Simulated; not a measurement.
Consider IrO₂ in the rutile structure (space group P4_2/mnm, No. 136; a = 4.4876 Å, c = 3.1617 Å).

Computed with Kohn–Sham DFT with the r2SCAN functional, run with PAW and 500 eV plane waves, no SOC, earlier PAW set.

Base values:

The pressure is 0.0 GPa and the band gap is zero.

Now apply this change: every lattice vector is stretched by 1.02 %; the atoms relax in the strained cell.

### Question
Predict the new energy relative to the base.

### Answer
The energy goes up by 9.1 meV/atom.

### Question
Estimate the effect on the pressure.

### Answer
The pressure (mean of the normal stresses, compression positive) goes from zero to -8.6 GPa.

### Question
How does this affect the band gap?

### Answer
The band gap stays zero.

No phonon test of stability was made. No Hubbard U is applied, and correlation can decide whether such a compound is a metal. The final runs are not spin-polarised.
